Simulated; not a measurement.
**The (11-20) surface of 2H silicon carbide (a metastable polymorph) in its 1x1 cell (cut with top plane 2 C + 2 Si, bottom plane 2 C + 2 Si), relaxed from an ideal cut (the real face may reconstruct), outermost plane spacing 1.55 Å in the ideal cut**

The numbers are results of PBE (plane waves to 420 eV, PAW), not measurements.

Model: 32-atom slab, C16Si16, 10.8 Å thick at the start, 5x5x1 mesh, Fermi-Dirac 0.025 eV, dipole correction, all atoms relaxed; start symmetry kept, larger cells not searched; no spin, no spin-orbit, no U.

* **surface energy (mean of both faces)**: 2.58 J/m^2
* **surface energy before relaxation**: 3.18 J/m²
* **ionisation potential (bulk valence edge below the top vacuum level)**: 5.70 eV
* **electron affinity (the ionisation potential less the bulk band gap)**: 3.39 eV
* **energy released by relaxation**: 2.03 eV
* **cost**: around 3 core-minutes (rough)
